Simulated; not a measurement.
A geometry from early in the relaxation of Ge on the (100) surface of germanium (2x1 monohydride; a constructed slab, bottom: dihydride, held), one in a cell of 66 Å², started at the site 'top H'.

```
CELL_PARAMETERS angstrom
      8.14587     0.00000     0.00000
      0.00000     8.14587     0.00000
      0.00000     0.00000    31.50000
ATOMIC_POSITIONS crystal
  Ge 0.25000 0.00000 0.33494
  Ge 0.25000 0.50000 0.33494
  Ge 0.75000 0.00000 0.33494
  Ge 0.75000 0.50000 0.33494
  Ge 0.25000 0.25000 0.38065
  Ge 0.25000 0.75000 0.38065
  Ge 0.75000 0.25000 0.38065
  Ge 0.75000 0.75000 0.38065
  Ge 0.99767 0.25000 0.42594
  Ge 0.99767 0.75000 0.42594
  Ge 0.50234 0.25000 0.42594
  Ge 0.50234 0.75000 0.42594
  Ge 0.99549 0.00000 0.47137
  Ge 0.99549 0.50000 0.47137
  Ge 0.50451 0.00000 0.47137
  Ge 0.50451 0.50000 0.47137
  Ge 0.25011 0.00000 0.51406
  Ge 0.25031 0.50000 0.51404
  Ge 0.75028 0.00000 0.51984
  Ge 0.75029 0.50000 0.51948
  Ge 0.25280 0.24985 0.55824
  Ge 0.25280 0.75015 0.55824
  Ge 0.74926 0.25093 0.56652
  Ge 0.74926 0.74907 0.56652
  Ge 0.01456 0.25646 0.60783
  Ge 0.01456 0.74354 0.60783
  Ge 0.48710 0.25146 0.60880
  Ge 0.48710 0.74854 0.60880
  Ge 0.10440 0.00000 0.64428
  Ge 0.09820 0.50000 0.65006
  Ge 0.41448 0.00000 0.64911
  Ge 0.40727 0.50000 0.64932
  H  0.39806 0.00000 0.30303
  H  0.39806 0.50000 0.30303
  H  0.10194 0.00000 0.30303
  H  0.10194 0.50000 0.30303
  H  0.89806 0.00000 0.30303
  H  0.89806 0.50000 0.30303
  H  0.60194 0.00000 0.30303
  H  0.60194 0.50000 0.30303
  H  0.99821 0.00000 0.68972
  H  0.02731 0.50000 0.69579
  H  0.46815 0.00000 0.69645
  H  0.47298 0.50000 0.69562
  Ge 0.04264 0.00000 0.74467
```

Model: 45-atom slab, 12.3 Å thick at the start with caps and adatoms under the adsorbate (thin: gaps and levels are the slab's own), 3x3x1 mesh, Fermi-Dirac 0.01 eV, dipole correction, one frame; start symmetry kept, larger cells not searched; spin-polarised, no spin-orbit, no U, no dispersion correction.

Question: Which of the free atoms feel forces over three tenths of the largest in PBE, and what are they? Held atoms (counted from 1): 1, 2, 3, 4, 5, 6, 7, 8, 9, 10, 11, 12, 13, 14, 15, 16, 33, 34, 35, 36, 37, 38, 39, 40.

Answer: 

```
atom  Fx (eV/Å)     Fy     Fz
----  ---------  -----  -----
Ge29      -0.10   0.00   0.27
Ge45       0.19   0.00  -0.17
H41       -0.23   0.00   0.02
Ge25       0.08  -0.10  -0.02
Ge26       0.08   0.10  -0.02
```
